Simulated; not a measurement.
Base system: MgH₂ in the rutile structure (space group P4_2/mnm, No. 136).

```xyz
6
Lattice="4.4762 0.0000 0.0000 0.0000 4.4762 0.0000 0.0000 0.0000 3.0079" Properties=species:S:1:pos:R:3 pbc="T T T"
Mg     0.0000     0.0000     0.0000
Mg     2.2381     2.2381     1.5040
H      1.3630     1.3630     0.0000
H      3.6011     0.8751     1.5040
H      0.8751     3.6011     1.5040
H      3.1133     3.1133     0.0000
```

Cartesian axes are those of the cell as printed.

The values are results of DFT with PBEsol, PAW potentials and a 420 eV plane-wave cutoff, no spin-orbit coupling, not measurements.

It is then changed as follows: the cell is scaled by 1.0202 in all directions, atoms relaxed at fixed cell.

### Question
Predict the stress tensor and what it implies for the stiffness.

### Answer
Stress of the strained cell less that of the base (GPa, compression positive):
```
  -2.51    0.00    0.00
   0.00   -2.51    0.00
   0.00    0.00   -3.48
```

Then B = −ΔP/(ΔV/V₀) with ΔV/V₀ = 0.0618 gives secant stiffness values (nonlinear terms included at this strain): B (at held cell shape, above the free-shape value) ≈ 46 GPa.

As a check, the harmonic strain energy −½ V₀ Δσ:ε is 5.4 meV/atom; the computed energy rise is 5.8 meV/atom.

Whether these cells are dynamically stable was not tested.
